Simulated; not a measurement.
Subject: the formation energy of CdF2 (distorted fluorite, R-3m) from the elements. Reaction: Cd (hcp) + F2 (gas) → CdF2 (distorted fluorite). The sign is products less reactants. The value is per atom of the solid.

CdF2 (distorted fluorite, R-3m), 9 atoms in the cell, strained: lattice held at the given values, k-point mesh 9×9×3 on the run's own vectors.
```yaml
crystal:
  lattice:
    - [3.84030, 0.00000, 0.00000]
    - [-1.92015, 3.32579, 0.00000]
    - [0.00000, 0.00000, 9.28379]
  atoms:
    - { symbol: F, position: [0.66667, 0.33333, 0.00039] }
    - { symbol: Cd, position: [0.00000, 0.00000, 0.08333] }
    - { symbol: F, position: [0.33333, 0.66667, 0.16628] }
    - { symbol: F, position: [0.00000, 0.00000, 0.33372] }
    - { symbol: Cd, position: [0.33333, 0.66667, 0.41667] }
    - { symbol: F, position: [0.66667, 0.33333, 0.49961] }
    - { symbol: F, position: [0.33333, 0.66667, 0.66706] }
    - { symbol: Cd, position: [0.66667, 0.33333, 0.75000] }
    - { symbol: F, position: [0.00000, 0.00000, 0.83294] }
```

Cd (hcp, P6₃/mmc), 2 atoms in the cell, k-point mesh 24×24×10 on the run's own vectors. Conventional cell: a = 3.0232 Å, b = 3.0232 Å, c = 5.7927 Å, α = 90.00°, β = 90.00°, γ = 120.00°.

An isolated F2 molecule (singlet) in a box of 11 × 11 × 13 Å.

Computed with an electronic-structure code (plane waves, PAW), the program's default PAW set, cutoff 420 eV. The structures are at rest with PBE, within the held lattices; other levels are single points on them. HSE06 runs on coarser k-point meshes, mended by the PBE difference between the two meshes. Some cells are metallic or hold partly filled levels, where a hybrid on a coarse mesh is less sure. Neutral cells; Fermi-Dirac smearing of at most 0.10 eV in the solids, energies taken to zero width. The lattices are those relaxed with PBE or held as stated, so at other levels the solids can be strained, which adds to the spread. A dispersion term (D3(BJ), or D4 for r2SCAN) was computed beside these levels and is taken off wherever the name lacks it. No zero-point or thermal terms. No structure search was made; lower ones may exist.

Problem. Predict the value from PBE.

Solution. -2.17 eV/atom, for Cd (hcp) + F2 (gas) → CdF2 (distorted fluorite).

Problem. How does the value move with the functional?

Solution. 
```
Method  value (eV/atom)  less PBE
------  ---------------  --------
HSE06             -2.33     -0.16
```

The levels span 0.16 eV/atom, from HSE06 (-2.33) to PBE (-2.17).

The program is a first-principles code.
